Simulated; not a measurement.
A structure of cubic BaZrO3 (0 0 1) on germanium (0 0 1) (film strained to the substrate, faces as cut) off equilibrium:

```
CELL_PARAMETERS angstrom
      4.07294     0.00000     0.04392
      0.00000     4.07294     0.02072
      0.99080     1.16856    30.64514
ATOMIC_POSITIONS crystal
  Ge 0.99137 0.98014 0.10539
  Ge 0.50650 0.96966 0.05996
  Ge 0.46302 0.45288 0.19779
  Ge 0.97758 0.46597 0.15105
  Ge 0.94969 0.93093 0.29160
  Ge 0.46261 0.93784 0.24448
  Ge 0.43964 0.41947 0.38614
  Ge 0.95361 0.41712 0.33879
  Ge 0.91902 0.90647 0.48243
  Ge 0.43157 0.90755 0.43351
  Ge 0.27130 0.08508 0.55761
  Ge 0.78482 0.40941 0.53137
  Ba 0.60368 0.60566 0.66466
  O  0.09302 0.10930 0.66513
  Ba 0.55038 0.56293 0.80813
  Zr 0.07461 0.08528 0.73500
  O  0.57404 0.08532 0.73618
  O  0.07453 0.58561 0.73592
  O  0.05026 0.06301 0.80819
  Ba 0.49612 0.51487 0.95091
  Zr 0.02593 0.03917 0.88152
  O  0.52614 0.03990 0.88032
  O  0.02592 0.53959 0.88068
  O  0.00839 0.01744 0.95089
```

These are PBE (plane waves to 420 eV, PAW) values and carry that method's errors. Scalar-relativistic, without spin–orbit coupling; the runs are not spin-polarised. Its k-point mesh 6×6×1, Fermi–Dirac width 0.05 eV.

Problem. What forces act on the atoms (eV/Å, in the order given), and what is the pressure?

Solution. 
```csv
atom,Fx,Fy,Fz
Ge1,0.003,0.118,0.017
Ge2,0.023,-0.083,-0.359
Ge3,0.065,-0.010,0.033
Ge4,0.009,-0.042,0.230
Ge5,0.044,-0.027,0.071
Ge6,-0.015,0.072,0.050
Ge7,-0.035,-0.028,0.035
Ge8,-0.099,0.078,0.005
Ge9,-0.255,-0.042,-0.101
Ge10,0.090,-0.003,0.065
Ge11,-0.110,0.003,0.281
Ge12,0.176,-0.075,-0.084
Ba13,-0.007,0.017,0.469
O14,0.068,0.019,-0.135
Ba15,-0.002,-0.009,0.094
Zr16,0.033,0.019,0.353
O17,0.013,0.009,-0.195
O18,-0.010,-0.028,-0.181
O19,0.002,-0.006,-0.189
Ba20,0.037,0.022,-0.199
Zr21,-0.045,-0.007,0.043
O22,0.028,0.001,-0.010
O23,0.007,-0.004,-0.010
O24,-0.019,0.007,-0.283
```

Pressure: 1.27 GPa.
